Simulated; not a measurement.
**Nb: energy against strain**

Nb (bcc, Im-3m, 18.157 Å³/atom at rest) under an equal strain ε in the (001) plane with the normal axis free, as in a coherent film. PBE in a plane-wave DFT program (PAW, default set), 420 eV, 28×28×28 Γ-centred mesh, Fermi-Dirac smearing 0.10 eV; ions are relaxed within the symmetry of each cell.

Here s stands for strain and y for E less E0.

| strain (%) | E less E0 (meV/atom) |
|---|---|
| -3.00 | ? |
| -1.50 | 5.84 |
| -1.00 | 2.46 |
| -0.50 | 0.54 |
| 0.00 | 0.00 |
| 0.50 | 0.76 |
| 1.00 | 2.71 |
| 1.50 | 5.73 |

### Question
Using a parabola, estimate the missing y at s = -3.00 from the other rows, showing the fit.

### Answer
Least squares gives y = 0.008 + 0.0279·s + 2.5690·s². Residuals (row less fit): 0.094, -0.089, -0.096, -0.008, 0.096, 0.105, -0.100; standard error 0.119 (degrees of freedom: 4). Twice the quadratic coefficient over the volume, 2 × 2.5690 meV × 10⁴ × 0.1602 / 18.157 Å³, is twice the biaxial elastic modulus of this plane = 453 ± 9 GPa. At the withheld row, y = 0.008 + 0.0279 × (-3.0) + 2.5690 × (-3.0)² = 23.045 meV/atom. The calculation gives 25.30 meV/atom, 2.255 meV/atom above the prediction (8.9 % of the range of y in the table). The row lies outside the fitted rows, so this is an extrapolation. From the scatter of the fitted rows alone, a prediction at this place has a standard error of 0.454 meV/atom, so the miss is 5.0 times that.

One order more, fitted to all 13 runs of the series, follows each within 0.06, so the miss is the next term of a smooth law. In a metal these values are sensitive to mesh and smearing; energies are taken to zero smearing, stresses follow the free energy. Rows are the converged runs of the series near zero and its far end; series whose fitted rows scatter by over a few per cent of the range, as at a crossing or softening among them, aren't shown in this form. Most that stay on the fit to the last digits aren't either.
